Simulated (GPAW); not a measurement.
A self-consistent single point of the (001) slab of Bi (cut from a parent of space group no. 166; 6 atoms in the cell) with GPAW.

Method of the run: PBE, GPAW PAW datasets PBE (gpaw-data 1.0.1) (plane waves; GPAW).

The change in words: atoms moved at random. Reference geometry:
```
CELL_PARAMETERS angstrom
      4.48175     0.00000     0.00000
     -2.24087     3.88131     0.00000
      0.00000     0.00000    25.50380
ATOMIC_POSITIONS crystal
  Bi 0.66667 0.33333 0.31368
  Bi 0.00000 0.00000 0.37630
  Bi 0.33333 0.66667 0.46869
  Bi 0.66667 0.33333 0.53131
  Bi 0.00000 0.00000 0.62370
  Bi 0.33333 0.66667 0.68632
```

Reference input (self-consistent single point, DFT PBE, plane waves, GPAW PAW datasets PBE (gpaw-data 1.0.1)): mode = pw; ecut = 600 eV; xc = PBE; kpts = 5 5 1; mesh shift (steps) = 0 0 0; occupations.name = fermi-dirac; occupations.width = 0.1 eV; nbands = -14; convergence.density = 1e-05 e/electron; symmetry.symmorphic = false; symmetry.tolerance = 0.0005; maxiter = 100. This run's input differs from it in these lines:

```diff
@@ -8,8 +8,8 @@
                     [0.000000, 0.000000, 25.503800]],
-              scaled_positions=[[0.666667, 0.333333, 0.313679],
-                                [0.000000, 0.000000, 0.376301],
-                                [0.333333, 0.666667, 0.468687],
-                                [0.666667, 0.333333, 0.531313],
-                                [0.000000, 0.000000, 0.623699],
-                                [0.333333, 0.666667, 0.686321]],
+              scaled_positions=[[0.652060, 0.314642, 0.314714],
+                                [-0.000114, 0.005917, 0.375521],
+                                [0.329961, 0.673009, 0.466419],
+                                [0.676257, 0.340811, 0.534103],
+                                [-0.006023, -0.003981, 0.623555],
+                                [0.347859, 0.669603, 0.685688]],
               pbc=True)
```

Output (repeated stretches shortened):

```
     iter     time        total  log10-change:
                         energy   eigst   dens
iter:   1 --:--:--   -27.493375
iter:   2 --:--:--   -27.547014   -1.70  -1.65
iter:   3 --:--:--   -27.590392   -2.46  -1.66
iter:   4 --:--:--   -27.604020   -2.84  -1.96
iter:   5 --:--:--   -27.602783c  -3.38  -2.28
iter:   6 --:--:--   -27.598105c  -3.64  -2.42
iter:   7 --:--:--   -27.599901c  -3.87  -2.77
iter:   8 --:--:--   -27.599260c  -4.50  -2.86
iter:   9 --:--:--   -27.599125c  -4.44  -2.97
   [... 4 lines left out ...]
iter:  14 --:--:--   -27.598719c  -6.16  -3.53
iter:  15 --:--:--   -27.598693c  -6.52  -3.74
iter:  16 --:--:--   -27.598696c  -6.70  -3.91
iter:  17 --:--:--   -27.598690c  -7.36  -4.05
iter:  18 --:--:--   -27.598691c  -7.57c -4.30
iter:  19 --:--:--   -27.598691c  -8.20c -4.40
iter:  20 --:--:--   -27.598690c  -8.36c -4.52
iter:  21 --:--:--   -27.598690c  -8.33c -4.66
iter:  22 --:--:--   -27.598690c  -8.80c -4.96
iter:  23 --:--:--   -27.598690c  -9.56c -5.25c
Converged after 23 iterations.

Dipole moment: (1.042865, -0.258009, 0.001892) |e|*Ang

Energy contributions relative to reference atoms: (reference = -3509090.297716)

Kinetic:       +100.843818
Potential:      -93.238737
External:        +0.000000
XC:             -26.318702
Entropy (-ST):   -0.039193
Local:           -8.865473
SIC:             +0.000000
--------------------------
Free energy:    -27.618286
Extrapolated:   -27.598690

Showing only first 2 kpts
 Kpt  Band  Eigenvalues  Occupancy
  0    43      0.37613    1.89969
  0    44      0.39897    1.87556
  0    45      0.43609    1.82453
  0    46      1.74092    0.00004

  1    43     -0.03683    1.99830
  1    44      0.48495    1.72896
  1    45      1.20799    0.00920
  1    46      2.06225    0.00000

Fermi level: 0.67025

No gap
   [... lines left out ...]
  0 Bi    0.04436    0.46427   -0.68555
  1 Bi   -0.02687   -0.42512    0.40818
  2 Bi    0.16374   -0.04319    0.58075
  3 Bi   -0.16705   -0.01126   -0.63214
  4 Bi    0.35697    0.15347   -0.15171
  5 Bi   -0.37120   -0.13822    0.48017

Stress tensor:
    -0.007058    -0.001231     0.002351
    -0.001231    -0.004416     0.002228
     0.002351     0.002228    -0.006013
Stress (GPa, Voigt): [-1.1309 -0.7075 -0.9634  0.3569  0.3767 -0.1973]
```

The run converged in 23 iterations. GPAW prints stress with tension positive. Against the reference run the free energy rises by 16.9 meV/atom and the largest force goes from 0.326 to 0.829 eV/Å.

The starting cell has typed, rounded lattice constants, without a prior relaxation at this level. The slab is cut from that crystal, and its faces are unrelaxed. Its lattice was rescaled in the plane by a random factor within 2.5 % of one. For this run, on top of that: atoms moved at random.

Cost on one core of a shared machine: roughly 3 min.
